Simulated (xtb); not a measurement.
xtb 6.7.1, GFN2-xTB: Hf(OMe)(NMe2)3 (C[O][Hf]([N](C)C)([N](C)C)[N](C)C), 33 atoms. The geometry is a generated start, not checked to be a minimum at this level.

```
Property                                                                                                       Result
------------------------  -------------------------------------------------------------------------------------------
method                                                                                                       GFN2-xTB
--acc                                                                                                     1 (default)
--etemp (K)                                                                                             300 (default)
detailed input (--input)  none: ANC optimiser, Lindh (1995) Hessian, microcycle=20, maxdispl=1.0, hlow=0.01 (default)
basis functions                                                                                                    75
valence electrons                                                                                                  74
```

Charge 0 and multiplicity 1 are set for this test and not shown to be the ground state.

The structure is relaxed from this start with --opt LEVEL for the levels crude, sloppy, loose, lax, normal, tight, vtight, extreme, once each. Up to the end of the extreme run atoms move by at most 0.32 Å along an axis.

Task: Which level is enough to come within 5 meV of the tightest end point?

Result: normal: 22 cycles against 94, ending 1.5 meV above.

| level | cycles | energy above the extreme run (meV) | gradient norm (eV/Å) |
|---|---|---|---|
| crude | 1 | 10 | 0.13 |
| sloppy | 1 | 10 | 0.13 |
| loose | 1 | 10 | 0.13 |
| lax | 2 | 9.8 | 0.053 |
| normal | 22 | 1.5 | 0.0081 |
| tight | 40 | 0.39 | 0.0036 |
| vtight | 44 | 0.32 | 0.0032 |
| extreme | 94 | — | 0.0013 |
